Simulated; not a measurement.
Data:

End structure of a constructed model of the (000-1) surface of wurtzite CdSe, Se-terminated, 2x2 Si adatom at H3 (bottom of the slab: 2 H on 4 bottom sites):

```yaml
crystal:
  lattice:
    - [8.76567, 0.00000, 0.00000]
    - [-4.38283, 7.59129, 0.00000]
    - [0.00000, 0.00000, 30.50000]
  atoms:
    - { symbol: Cd, position: [0.34529, 0.15471, 0.30991] }
    - { symbol: Cd, position: [0.82954, 0.17058, 0.34706] }
    - { symbol: Cd, position: [0.32942, 0.67046, 0.34706] }
    - { symbol: Cd, position: [0.84527, 0.65473, 0.31001] }
    - { symbol: Se, position: [0.17461, 0.32539, 0.35324] }
    - { symbol: Se, position: [0.65966, 0.34011, 0.35403] }
    - { symbol: Se, position: [0.15989, 0.84034, 0.35403] }
    - { symbol: Se, position: [0.67452, 0.82548, 0.35327] }
    - { symbol: Cd, position: [0.16667, 0.33333, 0.44179] }
    - { symbol: Cd, position: [0.66667, 0.33333, 0.44179] }
    - { symbol: Cd, position: [0.16667, 0.83333, 0.44179] }
    - { symbol: Cd, position: [0.66667, 0.83333, 0.44179] }
    - { symbol: Se, position: [0.33333, 0.16667, 0.47094] }
    - { symbol: Se, position: [0.83333, 0.16667, 0.47094] }
    - { symbol: Se, position: [0.33333, 0.66667, 0.47094] }
    - { symbol: Se, position: [0.83333, 0.66667, 0.47094] }
    - { symbol: Cd, position: [0.33284, 0.16716, 0.55872] }
    - { symbol: Cd, position: [0.83443, 0.16768, 0.55972] }
    - { symbol: Cd, position: [0.33232, 0.66557, 0.55972] }
    - { symbol: Cd, position: [0.83357, 0.66643, 0.55798] }
    - { symbol: Se, position: [0.16686, 0.33314, 0.59071] }
    - { symbol: Se, position: [0.66671, 0.33414, 0.58748] }
    - { symbol: Se, position: [0.16586, 0.83329, 0.58748] }
    - { symbol: Se, position: [0.66713, 0.83287, 0.58730] }
    - { symbol: Cd, position: [0.16663, 0.33337, 0.67964] }
    - { symbol: Cd, position: [0.67916, 0.35830, 0.67470] }
    - { symbol: Cd, position: [0.14170, 0.82084, 0.67470] }
    - { symbol: Cd, position: [0.67909, 0.82091, 0.67464] }
    - { symbol: Se, position: [0.34519, 0.15481, 0.71033] }
    - { symbol: Se, position: [0.80960, 0.15475, 0.71029] }
    - { symbol: Se, position: [0.34525, 0.69040, 0.71029] }
    - { symbol: Se, position: [0.83326, 0.66674, 0.71317] }
    - { symbol: H, position: [0.33269, 0.16731, 0.25428] }
    - { symbol: H, position: [0.83269, 0.66731, 0.25437] }
    - { symbol: Si, position: [0.49995, 0.00005, 0.73853] }
```

Model: 35-atom slab, 14.3 Å thick at the start with caps and adatoms, 3x3x1 mesh, Fermi-Dirac 0.025 eV, dipole correction, 8 atoms held, the rest relaxed; symmetry of the start imposed; no spin, no spin-orbit, no U. In PBE it is, or lies within 0.01 eV a 1x1 cell of, the lowest of the 2 structures of its composition computed so far; subsurface sites and larger cells were not tried.

### Question
What is the computed gap of the slab on its k-mesh (PBE)?

### Answer
0.89 eV

### Question
Give the highest filled level below the top vacuum level at the level PBE.

### Answer
5.43 eV
